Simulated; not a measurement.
Here is the system:

```
K2Se
1.0
    0.00000     3.87280     3.87280
    3.87280     0.00000     3.87280
    3.87280     3.87280     0.00000
K Se
2 1
Direct
  0.25000   0.25000   0.25000
  0.75000   0.75000   0.75000
  0.00000   0.00000   0.00000
```

Calculation: PBE, rigid bands (plane waves, PAW, scalar-relativistic). Condition of this run: functional PBE, cell relaxed with it. Cell: cell and atoms relaxed with PBE.

Task: Predict the electron conductivity mass (n e² τ/σ) at 300 K, by direction if it differs.

Result: 0.33 mₑ.

Task: And the band gap?

Result: 2.09 eV at this level; semilocal functionals usually fall short of the measured gap.

Rigid bands, one relaxation time for all states, no polarons. Spin-orbit coupling is left out; where it splits the top of the valence band it changes the hole mass and lowers the gap by about a third of the splitting.

Formula and space group known from diffraction (Crystallography Open Database), not checked to be the room-temperature form: K2Se (Fm-3m).
